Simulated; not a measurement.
For HfO2 (Pbca, No. 61, 24 atoms in the cell; start mp-1858; a measured phase of this formula has another space group), LDA (plane waves, PAW) gives:

- cohesive energy: 8.91 eV/atom
- band gap: 4.23 eV

**Question.** What does r²SCAN+rVV10 (plane waves, PAW) give for the same quantities?

**Answer.** 
- cohesive energy: 7.98 eV/atom (decreases by 0.93 eV/atom)
- band gap: 4.85 eV (goes up by 0.62 eV)

Changes are worked out from the printed values.

Unless a cell is named, each level is at its own relaxed cell (LDA 10.67, r²SCAN+rVV10 10.96 Å³/atom).

Levels without +SOC leave out spin–orbit coupling, which shifts energies and cells of such heavy elements.

Levels without +SOC have no spin–orbit coupling; where heavier elements are present it shifts gaps, mostly down, and can invert bands. Density-functional gaps are differences of (generalised) Kohn–Sham levels.

Caveats: the relaxation could not lower the start's symmetry, so the cell can be a saddle point above a distorted one (LDA, r²SCAN+rVV10). The program's density-functional and Hartree–Fock values are scalar-relativistic unless marked +SOC, with PAW data made under PBE.

A start named mp-… is a Materials Project structure, which need not be a measured phase.
